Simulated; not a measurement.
A structure of (Si,Ge) alloy cell Ge7Si (diamond start) off equilibrium:

```xyz
32
Lattice="-5.7243 5.7243 5.7243 5.7241 -5.7240 5.7237 5.7241 5.7237 -5.7239" Properties=species:S:1:pos:R:3 pbc="T T T"
Ge     5.7120     2.8566    -2.8562
Ge     5.7459     0.0458     0.0305
Ge     5.7661    -2.8182     2.9046
Ge     2.8224     5.7460    -2.8173
Ge     0.0090     0.0072     0.0081
Si     2.8257     2.9019    -0.0353
Ge     2.8581     0.0089     2.8476
Ge     5.7440     2.8366     2.8127
Ge     2.8283    -2.8944     5.7614
Ge     0.0394     5.6768    -0.0359
Ge    -0.0259     2.8208     2.8849
Ge     2.8710     5.7116     2.8490
Ge    -0.0482     0.0251     5.6987
Ge     2.8659     2.8636     5.7255
Ge    -2.8534     5.7325     2.8696
Ge    -2.8239     2.8318     5.6931
Ge     1.4233    -1.4275     4.3078
Si     7.1722     1.4101     1.4574
Si     1.4809     4.2822    -1.4125
Si    -1.4521     1.4121     4.2715
Ge     1.4570     1.4825     1.4002
Ge     4.2693     4.2538     1.3841
Ge     4.3188     1.4224     4.2872
Ge    -4.2912     4.2725     4.2854
Ge    -1.4226     4.2792     1.4276
Ge     1.4323     7.1483     1.4117
Ge     1.4100     4.2963     4.2966
Ge     4.2948    -4.2780     4.2949
Ge     1.4093     1.4345     7.1568
Ge     4.2739     4.3187    -4.2683
Ge     4.2610     1.4666    -1.3802
Ge     4.3131    -1.4371     1.4275
```

The numbers are results of PBE (plane waves to 420 eV, PAW), not measurements. No spin–orbit coupling. Its k-point mesh 3×3×3, Fermi–Dirac width 0.01 eV.

What forces act on the atoms (eV/Å, in the order given), and what is the pressure?


```json
[
 {"atom": "Ge1", "Fx": "0.007", "Fy": "0.064", "Fz": "-0.007"},
 {"atom": "Ge2", "Fx": "-0.006", "Fy": "-0.093", "Fz": "0.058"},
 {"atom": "Ge3", "Fx": "-0.046", "Fy": "-0.063", "Fz": "-0.049"},
 {"atom": "Ge4", "Fx": "0.128", "Fy": "-0.069", "Fz": "-0.097"},
 {"atom": "Ge5", "Fx": "-0.026", "Fy": "-0.017", "Fz": "-0.044"},
 {"atom": "Si6", "Fx": "0.124", "Fy": "-0.058", "Fz": "0.111"},
 {"atom": "Ge7", "Fx": "0.074", "Fy": "-0.049", "Fz": "0.012"},
 {"atom": "Ge8", "Fx": "0.013", "Fy": "-0.028", "Fz": "0.052"},
 {"atom": "Ge9", "Fx": "0.058", "Fy": "0.046", "Fz": "-0.015"},
 {"atom": "Ge10", "Fx": "-0.034", "Fy": "0.023", "Fz": "0.085"},
 {"atom": "Ge11", "Fx": "-0.026", "Fy": "0.117", "Fz": "-0.027"},
 {"atom": "Ge12", "Fx": "-0.034", "Fy": "-0.002", "Fz": "0.005"},
 {"atom": "Ge13", "Fx": "0.023", "Fy": "-0.037", "Fz": "-0.023"},
 {"atom": "Ge14", "Fx": "-0.003", "Fy": "0.020", "Fz": "0.012"},
 {"atom": "Ge15", "Fx": "-0.035", "Fy": "-0.040", "Fz": "-0.038"},
 {"atom": "Ge16", "Fx": "-0.020", "Fy": "0.023", "Fz": "0.022"},
 {"atom": "Ge17", "Fx": "-0.041", "Fy": "0.013", "Fz": "-0.087"},
 {"atom": "Si18", "Fx": "-0.127", "Fy": "0.078", "Fz": "-0.056"},
 {"atom": "Si19", "Fx": "-0.180", "Fy": "0.035", "Fz": "-0.028"},
 {"atom": "Si20", "Fx": "0.080", "Fy": "0.056", "Fz": "0.095"},
 {"atom": "Ge21", "Fx": "-0.056", "Fy": "-0.128", "Fz": "0.023"},
 {"atom": "Ge22", "Fx": "-0.041", "Fy": "0.104", "Fz": "0.027"},
 {"atom": "Ge23", "Fx": "-0.061", "Fy": "-0.024", "Fz": "-0.058"},
 {"atom": "Ge24", "Fx": "0.008", "Fy": "0.083", "Fz": "-0.031"},
 {"atom": "Ge25", "Fx": "-0.032", "Fy": "0.012", "Fz": "0.073"},
 {"atom": "Ge26", "Fx": "0.021", "Fy": "-0.045", "Fz": "0.066"},
 {"atom": "Ge27", "Fx": "0.070", "Fy": "0.011", "Fz": "-0.009"},
 {"atom": "Ge28", "Fx": "0.017", "Fy": "-0.088", "Fz": "0.012"},
 {"atom": "Ge29", "Fx": "0.081", "Fy": "0.004", "Fz": "0.033"},
 {"atom": "Ge30", "Fx": "0.053", "Fy": "-0.047", "Fz": "-0.028"},
 {"atom": "Ge31", "Fx": "0.020", "Fy": "-0.002", "Fz": "-0.141"},
 {"atom": "Ge32", "Fx": "-0.008", "Fy": "0.099", "Fz": "0.054"}
]
```

Pressure: -0.11 GPa.
